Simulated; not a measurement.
Take SrTiO3 in the cubic perovskite structure (space group Pm-3m, No. 221; a = 3.936 Å) as the base.

(Cell as relaxed with PBE.)

Levels (PAW, earlier PAW set): PBE (420 eV, no spin-orbit coupling); r2SCAN (500 eV, without spin-orbit coupling).

Each level relaxes its own structure.

| base | PBE | r2SCAN |
|---|---|---|
| volume per atom | 12.20 Å³ | 11.93 Å³ |
| lattice parameter a | 3.936 Å | 3.908 Å |
| band gap | 1.85 eV | 2.27 eV |

It is then changed as follows: a negative pressure, −2 GPa.

```csv
quantity,PBE,r2SCAN
shift of the gap caused by the change,-0.02 eV,-0.02 eV
band gap,1.82 eV,2.24 eV
volume per atom,12.35 Å³,12.06 Å³
```

PBE's band gap lies 0.42 eV below r2SCAN's; PBE's volume per atom lies 0.29 Å³ above r2SCAN's (2.4 %); the two agree on the shift of the gap caused by the change. Neither level is exact; r2SCAN is the comparison here, not a measurement.

Load acts through the strain it causes; cell and atoms are relaxed under it. Whether these cells are dynamically stable was not tested. The final runs are not spin-polarised. Many cubic perovskites are stable only at high temperature; tilts and polar distortions were not tested.
